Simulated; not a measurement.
Structure of molten silicon oxide (Si₂₄O₄₇) (periodic cell): The frame is taken from the liquid, at a set temperature of 3200 K (mean kinetic temperature of the stretch 3781 K), run with the CHGNet potential and a short-range wall. O atoms were pushed apart under 1.9 Å during the dynamics, to hinder bonds among them. The volume is set by the preparation, not predicted. It is a model cell: composition and starting density were chosen by hand, and all elements were melted together. Formal charges leave 2 electrons over. The stretch lasted under a few ps.

```xyz
71
Lattice="10.0742 0.0000 0.0000 0.0000 10.0742 0.0000 0.0000 0.0000 10.0742" Properties=species:S:1:pos:R:3 pbc="T T T"
Si     8.7629     6.9155     1.0117
Si     1.9329    10.0079     4.2566
Si     8.2972     8.3947     8.2978
Si     2.1853     0.4783     7.3558
Si     2.5249     2.6959     1.3427
Si     8.8093     4.8764     4.4446
Si     1.8460     3.9409     5.0610
Si     1.8974     8.7709     9.2674
Si     1.1686     6.2236     0.5085
Si     6.3835     9.5445     3.0755
Si     6.5477     3.3697     6.0702
Si     0.5484     1.2841     9.7254
Si     3.7015     9.6355     1.4652
Si     8.7720     7.5581     5.9319
Si     3.2114     5.4932     1.9895
Si     8.1666     1.4432     8.2436
Si     4.1171     8.7357     4.3206
Si     4.0511     1.8900     5.5207
Si     6.6287     6.4032     2.6352
Si     4.5368     5.8302     4.5528
Si     2.3835     4.4486     8.4820
Si     4.9103     3.7883     9.8790
Si     9.5718     1.9248     5.5972
Si     9.3510     9.3481     3.2170
O      1.8515     1.5706     8.7432
O      3.3614     2.9872    10.0557
O      4.0924     4.2209     8.3925
O      9.2410     1.7200     9.3986
O      9.3735     1.3064     7.1204
O      2.5959     8.8300     5.0708
O      7.2723     5.9139     1.2941
O      2.6159     8.9015     7.9124
O      0.7414     0.3685     2.8984
O      1.9359     4.7550     6.7572
O      0.9871     9.8270     0.0371
O      4.5727     5.6729     0.9727
O      3.2747     0.7632     4.2956
O      5.4381     5.4035     3.3383
O      8.1795     3.4400     4.8912
O      1.9309     6.6535     1.8740
O      9.5772     5.6903     0.4667
O      1.0192     2.3381     0.9530
O      2.9342     3.7895     2.3598
O      3.3790     8.4981     2.8821
O      4.6516     7.3964     5.0224
O      6.2870     7.9370     2.7603
O      5.4687     9.7378     4.2192
O      2.9044     5.5698     3.8985
O      9.6939     8.3361     7.2363
O      1.0086     0.3794     5.9196
O      8.8749     0.9094     4.7037
O      5.4910     1.9290     5.9413
O      5.4887     0.0315     1.4764
O      1.9244     5.0590     9.8731
O      8.6251     5.7821     6.0423
O      8.0647     6.0514     3.6803
O      8.2933     8.5290     4.5608
O      9.2047     8.0342     2.0529
O      3.3163     3.1661     4.9857
O      8.2275     7.7962     9.7126
O      0.5529     4.5610     4.0851
O      5.3148     4.6810     5.9324
O      7.3654     3.0314     7.3592
O      7.8014     9.9662     8.3850
O      3.2609     8.5480     0.1744
O      7.9951     0.0621     2.7027
O      3.2113     0.9575     1.8495
O      3.7164     0.8982     6.7411
O      0.9756     7.5070     9.4558
O      0.4986     2.9725     5.9240
O      7.4275     7.6175     6.8508
```

Computed with PBE, scalar-relativistic without spin-orbit coupling (plane waves to 420 eV, PAW). Sampling: the zone centre alone; Fermi-Dirac width 0.1 eV; no spin polarisation.

Problem. What static pressure (without the ions' kinetic part) does the frame have on this sampling and cutoff?

Solution. -1.77 GPa

Problem. Give the DFT forces beside those of the CHGNet potential, and the mean absolute difference of the components.

Solution. 
```json
[
 {"atom": "Si1", "Fx": "-5.58", "Fy": "1.08", "Fz": "-1.70", "Fx CHGNet": "-4.97", "Fy CHGNet": "1.12", "Fz CHGNet": "-1.64"},
 {"atom": "Si2", "Fx": "-4.08", "Fy": "2.53", "Fz": "1.19", "Fx CHGNet": "-4.12", "Fy CHGNet": "2.57", "Fz CHGNet": "0.96"},
 {"atom": "Si3", "Fx": "-0.73", "Fy": "-0.19", "Fz": "-6.56", "Fx CHGNet": "-0.52", "Fy CHGNet": "0.28", "Fz CHGNet": "-5.59"},
 {"atom": "Si4", "Fx": "0.70", "Fy": "-0.79", "Fz": "-2.64", "Fx CHGNet": "0.80", "Fy CHGNet": "-0.50", "Fz CHGNet": "-1.84"},
 {"atom": "Si5", "Fx": "1.17", "Fy": "-6.08", "Fz": "-1.38", "Fx CHGNet": "1.26", "Fy CHGNet": "-6.15", "Fz CHGNet": "-1.21"},
 {"atom": "Si6", "Fx": "3.05", "Fy": "1.68", "Fz": "4.42", "Fx CHGNet": "3.43", "Fy CHGNet": "1.87", "Fz CHGNet": "4.08"},
 {"atom": "Si7", "Fx": "-4.02", "Fy": "1.90", "Fz": "2.86", "Fx CHGNet": "-3.46", "Fy CHGNet": "1.99", "Fz CHGNet": "3.32"},
 {"atom": "Si8", "Fx": "1.48", "Fy": "-1.11", "Fz": "4.95", "Fx CHGNet": "1.34", "Fy CHGNet": "-0.89", "Fz CHGNet": "4.70"},
 {"atom": "Si9", "Fx": "-4.45", "Fy": "3.90", "Fz": "-1.83", "Fx CHGNet": "-3.84", "Fy CHGNet": "3.37", "Fz CHGNet": "-1.91"},
 {"atom": "Si10", "Fx": "5.65", "Fy": "0.74", "Fz": "-10.39", "Fx CHGNet": "5.73", "Fy CHGNet": "0.85", "Fz CHGNet": "-9.95"},
 {"atom": "Si11", "Fx": "-2.62", "Fy": "1.05", "Fz": "-2.34", "Fx CHGNet": "-3.20", "Fy CHGNet": "1.16", "Fz CHGNet": "-2.15"},
 {"atom": "Si12", "Fx": "6.62", "Fy": "-0.12", "Fz": "3.65", "Fx CHGNet": "6.84", "Fy CHGNet": "-0.16", "Fz CHGNet": "3.60"},
 {"atom": "Si13", "Fx": "4.54", "Fy": "-4.07", "Fz": "-0.48", "Fx CHGNet": "4.17", "Fy CHGNet": "-4.21", "Fz CHGNet": "-0.28"},
 {"atom": "Si14", "Fx": "-2.28", "Fy": "-0.53", "Fz": "1.49", "Fx CHGNet": "-1.90", "Fy CHGNet": "-0.57", "Fz CHGNet": "0.29"},
 {"atom": "Si15", "Fx": "1.71", "Fy": "-0.40", "Fz": "2.11", "Fx CHGNet": "1.08", "Fy CHGNet": "-0.68", "Fz CHGNet": "2.28"},
 {"atom": "Si16", "Fx": "1.67", "Fy": "0.45", "Fz": "-4.75", "Fx CHGNet": "1.66", "Fy CHGNet": "0.51", "Fz CHGNet": "-4.07"},
 {"atom": "Si17", "Fx": "-1.56", "Fy": "0.55", "Fz": "0.41", "Fx CHGNet": "-1.96", "Fy CHGNet": "0.64", "Fz CHGNet": "0.39"},
 {"atom": "Si18", "Fx": "-4.88", "Fy": "-4.26", "Fz": "-2.21", "Fx CHGNet": "-5.03", "Fy CHGNet": "-4.27", "Fz CHGNet": "-2.61"},
 {"atom": "Si19", "Fx": "0.78", "Fy": "-1.71", "Fz": "2.52", "Fx CHGNet": "0.78", "Fy CHGNet": "-1.82", "Fz CHGNet": "2.82"},
 {"atom": "Si20", "Fx": "-1.03", "Fy": "-1.12", "Fz": "3.51", "Fx CHGNet": "-1.52", "Fy CHGNet": "-1.17", "Fz CHGNet": "3.22"},
 {"atom": "Si21", "Fx": "4.26", "Fy": "-1.38", "Fz": "-5.63", "Fx CHGNet": "2.83", "Fy CHGNet": "-1.49", "Fz CHGNet": "-5.12"},
 {"atom": "Si22", "Fx": "-1.14", "Fy": "0.97", "Fz": "-0.74", "Fx CHGNet": "-2.82", "Fy CHGNet": "1.76", "Fz CHGNet": "-0.34"},
 {"atom": "Si23", "Fx": "-2.50", "Fy": "-5.00", "Fz": "1.33", "Fx CHGNet": "-2.59", "Fy CHGNet": "-4.69", "Fz CHGNet": "1.87"},
 {"atom": "Si24", "Fx": "-3.58", "Fy": "1.78", "Fz": "1.11", "Fx CHGNet": "-2.82", "Fy CHGNet": "1.04", "Fz CHGNet": "0.76"},
 {"atom": "O25", "Fx": "-0.14", "Fy": "-1.34", "Fz": "-4.18", "Fx CHGNet": "-0.24", "Fy CHGNet": "-1.66", "Fz CHGNet": "-4.34"},
 {"atom": "O26", "Fx": "0.48", "Fy": "-0.39", "Fz": "1.23", "Fx CHGNet": "1.10", "Fy CHGNet": "-0.44", "Fz CHGNet": "1.48"},
 {"atom": "O27", "Fx": "-1.22", "Fy": "1.65", "Fz": "-0.37", "Fx CHGNet": "-0.20", "Fy CHGNet": "1.77", "Fz CHGNet": "-0.40"},
 {"atom": "O28", "Fx": "-5.18", "Fy": "2.44", "Fz": "1.48", "Fx CHGNet": "-4.93", "Fy CHGNet": "2.45", "Fz CHGNet": "1.45"},
 {"atom": "O29", "Fx": "-2.46", "Fy": "1.29", "Fz": "0.95", "Fx CHGNet": "-2.11", "Fy CHGNet": "1.28", "Fz CHGNet": "0.84"},
 {"atom": "O30", "Fx": "0.68", "Fy": "-3.38", "Fz": "1.18", "Fx CHGNet": "0.90", "Fy CHGNet": "-3.89", "Fz CHGNet": "0.97"},
 {"atom": "O31", "Fx": "2.03", "Fy": "1.53", "Fz": "-1.54", "Fx CHGNet": "1.88", "Fy CHGNet": "1.53", "Fz CHGNet": "-1.45"},
 {"atom": "O32", "Fx": "-0.79", "Fy": "4.01", "Fz": "-3.77", "Fx CHGNet": "-0.91", "Fy CHGNet": "3.91", "Fz CHGNet": "-3.81"},
 {"atom": "O33", "Fx": "0.27", "Fy": "-4.41", "Fz": "3.53", "Fx CHGNet": "0.37", "Fy CHGNet": "-4.31", "Fz CHGNet": "3.89"},
 {"atom": "O34", "Fx": "0.93", "Fy": "-0.37", "Fz": "2.32", "Fx CHGNet": "1.21", "Fy CHGNet": "-0.46", "Fz CHGNet": "1.88"},
 {"atom": "O35", "Fx": "-1.71", "Fy": "1.19", "Fz": "-0.33", "Fx CHGNet": "-1.44", "Fy CHGNet": "1.24", "Fz CHGNet": "-0.43"},
 {"atom": "O36", "Fx": "-3.42", "Fy": "-1.42", "Fz": "1.08", "Fx CHGNet": "-2.72", "Fy CHGNet": "-2.11", "Fz CHGNet": "0.48"},
 {"atom": "O37", "Fx": "2.56", "Fy": "3.92", "Fz": "0.21", "Fx CHGNet": "2.77", "Fy CHGNet": "4.29", "Fz CHGNet": "-0.08"},
 {"atom": "O38", "Fx": "2.35", "Fy": "0.67", "Fz": "-1.73", "Fx CHGNet": "2.42", "Fy CHGNet": "0.69", "Fz CHGNet": "-1.78"},
 {"atom": "O39", "Fx": "-2.85", "Fy": "-0.63", "Fz": "0.83", "Fx CHGNet": "-2.65", "Fy CHGNet": "-0.77", "Fz CHGNet": "0.33"},
 {"atom": "O40", "Fx": "0.46", "Fy": "-2.54", "Fz": "-1.09", "Fx CHGNet": "0.37", "Fy CHGNet": "-2.39", "Fz CHGNet": "-1.26"},
 {"atom": "O41", "Fx": "4.65", "Fy": "-0.53", "Fz": "0.77", "Fx CHGNet": "4.60", "Fy CHGNet": "-0.47", "Fz CHGNet": "0.78"},
 {"atom": "O42", "Fx": "-1.16", "Fy": "-0.48", "Fz": "-0.87", "Fx CHGNet": "-1.22", "Fy CHGNet": "-0.52", "Fz CHGNet": "-0.78"},
 {"atom": "O43", "Fx": "-0.21", "Fy": "2.53", "Fz": "0.47", "Fx CHGNet": "-0.02", "Fy CHGNet": "2.68", "Fz CHGNet": "0.47"},
 {"atom": "O44", "Fx": "1.24", "Fy": "2.02", "Fz": "-3.13", "Fx CHGNet": "1.49", "Fy CHGNet": "2.32", "Fz CHGNet": "-3.20"},
 {"atom": "O45", "Fx": "0.81", "Fy": "-2.31", "Fz": "0.41", "Fx CHGNet": "0.87", "Fy CHGNet": "-2.13", "Fz CHGNet": "0.48"},
 {"atom": "O46", "Fx": "-0.02", "Fy": "-0.64", "Fz": "0.01", "Fx CHGNet": "-0.04", "Fy CHGNet": "-0.65", "Fz CHGNet": "-0.20"},
 {"atom": "O47", "Fx": "-3.92", "Fy": "0.63", "Fz": "5.83", "Fx CHGNet": "-3.92", "Fy CHGNet": "0.58", "Fz CHGNet": "5.75"},
 {"atom": "O48", "Fx": "3.26", "Fy": "0.33", "Fz": "1.24", "Fx CHGNet": "3.51", "Fy CHGNet": "0.23", "Fz CHGNet": "1.22"},
 {"atom": "O49", "Fx": "-0.84", "Fy": "-0.71", "Fz": "-0.04", "Fx CHGNet": "-0.84", "Fy CHGNet": "-1.04", "Fz CHGNet": "-0.29"},
 {"atom": "O50", "Fx": "3.26", "Fy": "0.55", "Fz": "-0.25", "Fx CHGNet": "3.16", "Fy CHGNet": "0.35", "Fz CHGNet": "-0.34"},
 {"atom": "O51", "Fx": "-0.09", "Fy": "-0.84", "Fz": "-2.26", "Fx CHGNet": "-0.03", "Fy CHGNet": "-0.73", "Fz CHGNet": "-2.60"},
 {"atom": "O52", "Fx": "7.54", "Fy": "3.55", "Fz": "-0.69", "Fx CHGNet": "8.15", "Fy CHGNet": "3.89", "Fz CHGNet": "-0.74"},
 {"atom": "O53", "Fx": "-1.09", "Fy": "-2.23", "Fz": "2.60", "Fx CHGNet": "-1.03", "Fy CHGNet": "-2.42", "Fz CHGNet": "2.64"},
 {"atom": "O54", "Fx": "0.50", "Fy": "-1.45", "Fz": "-1.13", "Fx CHGNet": "0.55", "Fy CHGNet": "-0.97", "Fz CHGNet": "-0.65"},
 {"atom": "O55", "Fx": "2.94", "Fy": "0.34", "Fz": "-3.28", "Fx CHGNet": "3.14", "Fy CHGNet": "0.03", "Fz CHGNet": "-3.32"},
 {"atom": "O56", "Fx": "-1.66", "Fy": "-0.46", "Fz": "-2.45", "Fx CHGNet": "-1.87", "Fy CHGNet": "-0.55", "Fz CHGNet": "-2.48"},
 {"atom": "O57", "Fx": "4.34", "Fy": "-1.23", "Fz": "0.39", "Fx CHGNet": "3.93", "Fy CHGNet": "-1.05", "Fz CHGNet": "0.72"},
 {"atom": "O58", "Fx": "1.76", "Fy": "0.36", "Fz": "0.95", "Fx CHGNet": "1.60", "Fy CHGNet": "0.17", "Fz CHGNet": "0.87"},
 {"atom": "O59", "Fx": "-2.51", "Fy": "2.07", "Fz": "-0.29", "Fx CHGNet": "-2.40", "Fy CHGNet": "1.89", "Fz CHGNet": "-0.39"},
 {"atom": "O60", "Fx": "0.41", "Fy": "-1.46", "Fz": "2.76", "Fx CHGNet": "0.25", "Fy CHGNet": "-1.39", "Fz CHGNet": "2.50"},
 {"atom": "O61", "Fx": "-1.14", "Fy": "0.47", "Fz": "0.14", "Fx CHGNet": "-1.78", "Fy CHGNet": "0.41", "Fz CHGNet": "0.01"},
 {"atom": "O62", "Fx": "1.53", "Fy": "-0.34", "Fz": "-1.80", "Fx CHGNet": "1.65", "Fy CHGNet": "-0.12", "Fz CHGNet": "-2.21"},
 {"atom": "O63", "Fx": "1.18", "Fy": "-2.33", "Fz": "3.60", "Fx CHGNet": "1.22", "Fy CHGNet": "-2.12", "Fz CHGNet": "3.64"},
 {"atom": "O64", "Fx": "-1.80", "Fy": "0.27", "Fz": "0.81", "Fx CHGNet": "-2.14", "Fy CHGNet": "-0.54", "Fz CHGNet": "0.81"},
 {"atom": "O65", "Fx": "0.07", "Fy": "2.52", "Fz": "2.01", "Fx CHGNet": "0.29", "Fy CHGNet": "2.56", "Fz CHGNet": "2.27"},
 {"atom": "O66", "Fx": "-3.22", "Fy": "-0.70", "Fz": "-0.72", "Fx CHGNet": "-3.33", "Fy CHGNet": "-0.35", "Fz CHGNet": "-0.51"},
 {"atom": "O67", "Fx": "-3.19", "Fy": "5.44", "Fz": "-1.00", "Fx CHGNet": "-3.50", "Fy CHGNet": "5.67", "Fz CHGNet": "-1.30"},
 {"atom": "O68", "Fx": "-3.74", "Fy": "-0.33", "Fz": "2.75", "Fx CHGNet": "-4.22", "Fy CHGNet": "-0.70", "Fz CHGNet": "3.08"},
 {"atom": "O69", "Fx": "-0.18", "Fy": "-4.04", "Fz": "1.57", "Fx CHGNet": "-0.30", "Fy CHGNet": "-4.04", "Fz CHGNet": "1.53"},
 {"atom": "O70", "Fx": "6.75", "Fy": "4.69", "Fz": "-0.94", "Fx CHGNet": "6.34", "Fy CHGNet": "4.73", "Fz CHGNet": "-1.38"},
 {"atom": "O71", "Fx": "-0.66", "Fy": "2.23", "Fz": "3.87", "Fx CHGNet": "-1.10", "Fy CHGNet": "2.59", "Fz CHGNet": "4.26"}
]
```
(forces in eV/Å)
Mean absolute difference 0.247 eV/Å against an r.m.s. DFT component of 2.65 eV/Å.
